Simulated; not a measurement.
**MD summary: CoSi2 near 800 K**

System: CoSi2 (fluorite type), cell Co32Si64, begun in the crystal structure [in the run: it stayed crystalline; mean temperature 790 K (target 800 K); density 4.83 g/cm³, volume +3 % from the start crystal's].

Computed with PBE (plane waves, PAW).

```yaml
number_of_atoms: 96
time_step: 2.0 fs; target pressure 0 GPa
sampled_time: 6.6 ps (NVE); in preparation the cell's shape was held
plane_wave_cutoff: 420 eV
k-points: one point, (1/4, 1/4, 1/4)
Fermi-Dirac width: 0.086 eV
spin: not polarised; no spin-orbit coupling
```

* **mean temperature**: 790 K
* **mean pressure**: -0.11 ± 0.02 GPa
* **volume per atom**: 13.2 Å³
* **density**: 4.83 g/cm³
* **first peak of g(Co-Co)**: 3.82 Å, height 7.8
* **first peak of g(Co-Si)**: 2.33 Å, height 8.6
* **first minimum of g(Co-Si)**: near 3.4 Å (within a stretch where g is nil)
* **first peak of g(Si-Si)**: 2.68 Å, height 3.6
* **first minimum of g(Si-Si)**: near 3.3 Å
* **coordination of Co (bonds up to Co-Si 3.42 Å)**: 8.00 (8-fold 100 %)
* **coordination of Si (bonds up to Co-Si 3.42, Si-Si 3.26 Å)**: 10.00 (10-fold 100 %)
* **Co-Si-Si angle**: mean 90°, spread 35°, most frequent near 56°
* **Si-Si-Si angle**: mean 107°, spread 34°, most frequent near 88°
* **Co-Si-Co angle**: mean 109°, spread 5°, most frequent near 110°
* **Si-Co-Si angle**: mean 102°, spread 34°, most frequent near 70°
* **state**: no diffusion is seen within 6.6 ps, and the crystal keeps its order
* **mean vibrational (phonon) frequency**: 8.0 THz
* **list of vibrational (phonon) peaks (above a quarter of the tallest; of peaks within two resolution widths the taller alone)**: 3.3, 5.3, 6.4, 7.4, 8.8, 9.9 THz (resolution 0.5 THz)

Preparation at the same level, by Langevin dynamics: warm 0.08 ps with the thermostat going from 1600 to 800 K; settle 1.65 ps at 800 K, volume free; hold 0.29 ps at 800 K. The single k-point off the zone centre breaks the cell's symmetry and adds a spurious shear stress. A crystal that survives a few picoseconds in a small periodic cell needn't be the stable phase at this temperature. Local magnetic moments are left out. On the run's last frame a denser k-mesh moved the forces by 0.036 eV/Å rms, the static pressure by -0.03 GPa and the free energy by 3 meV/atom, which is about how far such values are converged. Warnings of the run: stress scf threshold loose, symmetry auto disabled.

The cell is small and the run short, so the averages carry size and sampling errors.
